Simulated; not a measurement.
Input:

End structure of the (211) surface of rock-salt PbS in its 1x1 cell (cut with top plane Pb + S, bottom plane Pb + S), outermost plane spacing 1.23 Å in the ideal cut:

```yaml
crystal:
  lattice:
    - [4.24864, 0.00000, 0.00000]
    - [0.00000, 10.40701, 0.00000]
    - [0.00000, 0.00000, 27.50000]
  atoms:
    - { symbol: Pb, position: [0.50000, 0.35148, 0.31036] }
    - { symbol: S, position: [0.50000, 0.83579, 0.30075] }
    - { symbol: Pb, position: [0.00000, 0.69747, 0.33547] }
    - { symbol: S, position: [0.00000, 0.20314, 0.33823] }
    - { symbol: Pb, position: [0.50000, 0.99236, 0.37994] }
    - { symbol: S, position: [0.50000, 0.49278, 0.39400] }
    - { symbol: Pb, position: [0.00000, 0.33740, 0.43483] }
    - { symbol: S, position: [0.00000, 0.83976, 0.42371] }
    - { symbol: Pb, position: [0.50000, 0.66310, 0.47974] }
    - { symbol: S, position: [0.50000, 0.15237, 0.48099] }
    - { symbol: Pb, position: [0.00000, 0.00355, 0.52025] }
    - { symbol: S, position: [0.00000, 0.51429, 0.51901] }
    - { symbol: Pb, position: [0.50000, 0.32927, 0.56516] }
    - { symbol: S, position: [0.50000, 0.82690, 0.57629] }
    - { symbol: Pb, position: [0.00000, 0.67430, 0.62006] }
    - { symbol: S, position: [0.00000, 0.17389, 0.60600] }
    - { symbol: Pb, position: [0.50000, 0.96920, 0.66453] }
    - { symbol: S, position: [0.50000, 0.46353, 0.66177] }
    - { symbol: Pb, position: [0.00000, 0.31519, 0.68963] }
    - { symbol: S, position: [0.00000, 0.83089, 0.69925] }
```

Model: 20-atom slab, Pb10S10, 11.0 Å thick at the start, 6x3x1 mesh, Fermi-Dirac 0.025 eV, dipole correction, all atoms relaxed; start symmetry kept, larger cells not searched; no spin, no spin-orbit, no U.

Problem. What is the computed electron affinity (the ionisation potential less the bulk band gap) (PBE)?

Solution. 4.20 eV

Problem. Estimate the ionisation potential (bulk valence edge below the top vacuum level) that PBE returns for this input.

Solution. 4.69 eV

Problem. What is the computed surface energy (mean of both faces) (PBE)?

Solution. 0.35 J/m²
